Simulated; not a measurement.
(Ru,W) alloys, hexagonal close-packed start, 16-atom cells

Cells and atoms relaxed. Order is of the mixed sites (0 random, negative unlike neighbours favoured); cells of high symmetry are ordered arrangements. Sheared cells and those that changed their type are left out. Enthalpies are against hexagonal close-packed Ru and against W that was started hexagonal close-packed but relaxed to a strongly distorted orthorhombic cell (Cmcm), lower in energy. Neither form is the stable one of W, which is body-centred cubic, so that mixing against the stable forms costs more.

Method: r2SCAN (plane waves to 500 eV, PAW). Scalar-relativistic, without spin–orbit coupling; the runs are not spin-polarised.

```
site fractions         space group  order in the first shell  volume (Å³/atom)  mixing enthalpy (meV a site of the first mixed sublattice)
---------------------  -----------  ------------------------  ----------------  ----------------------------------------------------------
(1) Ru 0.500, W 0.500           P1                      0.00             14.76                                                        -148
(2) Ru 0.500, W 0.500         Pnma                     -0.33             14.79                                                        -153
(3) Ru 0.500, W 0.500           P1                      0.00             14.76                                                        -138
(4) Ru 0.750, W 0.250           P1                     -0.06             14.10                                                        -127
```
